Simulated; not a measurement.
Cell of (GaN)3/(ZnO)7 wurtzite (10-10) superlattice on GaN, with its geometry taken from a PBE run:

```yaml
crystal:
  lattice:
    - [3.21813, 0.00000, 0.00000]
    - [0.00000, 5.24372, 0.00000]
    - [0.00000, 0.00000, 28.55029]
  atoms:
    - { symbol: Ga, position: [0.00000, 0.99407, 0.00130] }
    - { symbol: N, position: [0.00000, 0.36325, 0.00142] }
    - { symbol: Ga, position: [0.50000, 0.48601, 0.03267] }
    - { symbol: N, position: [0.50000, 0.86274, 0.03185] }
    - { symbol: Ga, position: [0.50000, 0.98693, 0.09754] }
    - { symbol: N, position: [0.50000, 0.36340, 0.09830] }
    - { symbol: Ga, position: [0.00000, 0.48693, 0.13036] }
    - { symbol: N, position: [0.00000, 0.86340, 0.12960] }
    - { symbol: Ga, position: [0.00000, 0.98601, 0.19523] }
    - { symbol: N, position: [0.00000, 0.36274, 0.19605] }
    - { symbol: Ga, position: [0.50000, 0.49407, 0.22660] }
    - { symbol: N, position: [0.50000, 0.86325, 0.22648] }
    - { symbol: Zn, position: [0.50000, 0.98969, 0.29190] }
    - { symbol: O, position: [0.50000, 0.38228, 0.29170] }
    - { symbol: Zn, position: [0.00000, 0.50361, 0.32788] }
    - { symbol: O, position: [0.00000, 0.88419, 0.32918] }
    - { symbol: Zn, position: [0.00000, 0.00300, 0.39488] }
    - { symbol: O, position: [0.00000, 0.38483, 0.39376] }
    - { symbol: Zn, position: [0.50000, 0.50411, 0.42889] }
    - { symbol: O, position: [0.50000, 0.88485, 0.42982] }
    - { symbol: Zn, position: [0.50000, 0.00389, 0.49592] }
    - { symbol: O, position: [0.50000, 0.38510, 0.49510] }
    - { symbol: Zn, position: [0.00000, 0.50399, 0.52998] }
    - { symbol: O, position: [0.00000, 0.88499, 0.53069] }
    - { symbol: Zn, position: [0.00000, 0.00399, 0.59689] }
    - { symbol: O, position: [0.00000, 0.38507, 0.59622] }
    - { symbol: Zn, position: [0.50000, 0.50399, 0.63101] }
    - { symbol: O, position: [0.50000, 0.88507, 0.63168] }
    - { symbol: Zn, position: [0.50000, 0.00399, 0.69792] }
    - { symbol: O, position: [0.50000, 0.38499, 0.69721] }
    - { symbol: Zn, position: [0.00000, 0.50389, 0.73198] }
    - { symbol: O, position: [0.00000, 0.88510, 0.73280] }
    - { symbol: Zn, position: [0.00000, 0.00411, 0.79901] }
    - { symbol: O, position: [0.00000, 0.38485, 0.79808] }
    - { symbol: Zn, position: [0.50000, 0.50300, 0.83302] }
    - { symbol: O, position: [0.50000, 0.88483, 0.83414] }
    - { symbol: Zn, position: [0.50000, 0.00361, 0.90002] }
    - { symbol: O, position: [0.50000, 0.38419, 0.89872] }
    - { symbol: Zn, position: [0.00000, 0.48969, 0.93600] }
    - { symbol: O, position: [0.00000, 0.88228, 0.93619] }
```

Level of theory: r2SCAN (plane waves to 500 eV, PAW). No spin–orbit coupling. Its k-point mesh 7×5×1, Fermi–Dirac width 0.01 eV.

Task: Give the plane-averaged electrostatic potential energy of an electron along the normal (the smooth PAW potential), about its mean over the cell.

Result: 
```tsv
z (Å)	V (eV)
0.000	-2.86
0.529	-4.30
0.925	-3.15
1.454	2.16
1.983	4.46
2.379	0.84
2.908	-3.44
3.437	-3.83
3.833	-2.18
4.362	3.38
4.758	4.51
5.287	-0.59
5.816	-4.08
6.212	-4.07
6.741	-0.81
7.270	4.79
7.666	4.04
8.195	-1.98
8.724	-2.41
9.120	-2.50
9.649	-0.72
10.178	5.49
10.574	4.54
11.103	-1.82
11.499	-2.91
12.028	-2.94
12.557	-0.44
12.953	4.63
13.482	4.31
14.011	-1.96
14.407	-2.94
14.936	-2.97
15.465	-0.14
15.861	4.85
16.390	4.03
16.919	-2.12
17.315	-2.94
17.844	-2.96
18.240	-1.31
18.769	5.06
19.298	3.73
19.694	-1.26
20.223	-2.94
20.752	-2.95
21.148	-1.08
21.677	5.26
22.206	3.41
22.602	-1.50
23.131	-2.90
23.660	-2.91
24.056	-0.88
24.585	5.41
24.982	4.66
25.510	-1.69
26.039	-2.37
26.435	-2.56
26.964	-1.12
27.493	4.86
27.889	4.04
28.418	-1.84
```
